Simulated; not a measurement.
Worked example: self-consistent single point of LaB6 (P4mm, 7 atoms in the cell) in the unnamed code.

Computed with PBE, PAW files (plane waves; the unnamed code).

```
CELL_PARAMETERS angstrom
      4.14752     0.00000     0.00000
      0.00000     4.14752     0.00000
      0.00000     0.00000     4.14752
ATOMIC_POSITIONS crystal
  La 0.00000 0.00000 0.01205
  B  0.80100 0.50000 0.50000
  B  0.50000 0.19900 0.50000
  B  0.50000 0.80100 0.50000
  B  0.19900 0.50000 0.50000
  B  0.50000 0.50000 0.80100
  B  0.50000 0.50000 0.19900
```

Reference input (self-consistent single point, DFT, PBE, plane waves, PAW files): basis.ecutwfc = 420 eV; kpoints.mp_grid.grid = 8 8 8; hamiltonian.xc = pbe; hamiltonian.pseudopotentials = {kind: paw} (the program's default PAW files); scf.occupations.method = fermi_dirac; scf.occupations.width = 0.1 eV. This run's input differs from it in these lines:

Unnamed-code input:
```diff
@@ -17,3 +17,3 @@
 kpoints:
-  mp_grid: { grid: [8, 8, 8] }
+  mp_grid: { grid: [13, 13, 13] }
 hamiltonian:
@@ -22,3 +22,3 @@
 scf:
-  occupations: { method: fermi_dirac, width: 0.1 }
+  occupations: { method: methfessel_paxton, width: 0.01 }
 output:
```

Log, with long lists cut:

```
SCF iter   1: F=—  HF=-7192.088023 eV  |F-HF|=—  |Δ(HF+E_count)|=         —  Δρ=7.18e-2  dr2=7.37e0  ethr=3.10e-3  ⟨swp⟩=5.6  Hψ=21989  notcnv=0
all-band conjugate gradients solve this SCF's bands
preconditioner: auto → Resta (q_TF=auto, 2.348 Å⁻¹)
SCF iter   2: F=—  HF=-7190.119685 eV  |F-HF|=—  |Δ(HF+E_count)|=    1.97e0  S|Δr|=    0.00e0  Δρ=3.28e-2  dr2=1.30e0  ethr=3.10e-3  ⟨swp⟩=3.5  Hψ=10250  notcnv=0  defer=279
   [... lines left out ...]
SCF iter   6: F=—  HF=-7189.713015 eV  |F-HF|=—  |Δ(HF+E_count)|=   5.84e-5  S|Δr|=    0.00e0  Δρ=2.55e-4  dr2=7.38e-5  ethr=1.03e-6  ⟨swp⟩=2.1  Hψ=8150  notcnv=0  defer=278
SCF iter   7: F=—  HF=-7189.712951 eV  |F-HF|=—  |Δ(HF+E_count)|=   6.34e-5  S|Δr|=    0.00e0  Δρ=5.29e-5  dr2=3.80e-6  ethr=2.54e-7  ⟨swp⟩=2.0  Hψ=8056  notcnv=0  defer=278
SCF iter   8: F=-7189.712951 eV  HF=-7189.712951 eV  |F-HF|=3.92e-8  |Δ(HF+E_count)|=   5.94e-7  S|Δr|=    0.00e0  Δρ=5.59e-6  dr2=5.38e-8  ethr=3.45e-10  ⟨swp⟩=11.3  Hψ=27760  notcnv=0
SCF 1 converged in 8 iterations: F = -7189.712951 eV  dr2 = 5.38e-8
Stability not checked (fill_not_monotonic)
Free energy (F): -7189.712951 eV
Internal energy: -7189.712917 eV  (E = F + TS)
E sigma→0 (E₀):  -7189.712942 eV
Entropy (-TS):   -0.000033 eV (-0.005 meV/atom)
Fermi energy:    12.186084 eV
--- Forces (eV/Å), atoms counted from 1 ---
  atom   1  La     0.00000000     0.00000000    -0.27786506
  atom   2  B     -0.20023010     0.00000000     0.06289574
  atom   3  B     -0.00000000     0.20023010     0.06289574
  atom   4  B      0.00000000    -0.20023010     0.06289574
   [... lines left out ...]
  atom   7  B     -0.00000000     0.00000000     0.19913389
--- Stress (GPa, compression-positive) ---
        0.821183       0.000000       0.000000
        0.000000       0.821183       0.000000
        0.000000       0.000000       0.872040
  P = ⅓ Tr σ = 0.8381 GPa (8.381 kbar)
  The stress holds the Pulay correction. Without it, at fixed plane waves, as pw.x and ABINIT print it: P = 0.6800 GPa
```

The run converged in 8 iterations. Against the reference run the free energy goes up by 2.9 meV/atom, the pressure stays at 0.84 GPa and the largest force stays at 0.278 eV/Å.

The starting cell has typed, rounded lattice constants, without a prior relaxation at this level. Its lattice was rescaled by up to half a per cent. One atom was moved a little off its site on purpose. The unnamed code's pressure includes its estimate of the finite-basis (Pulay) stress.
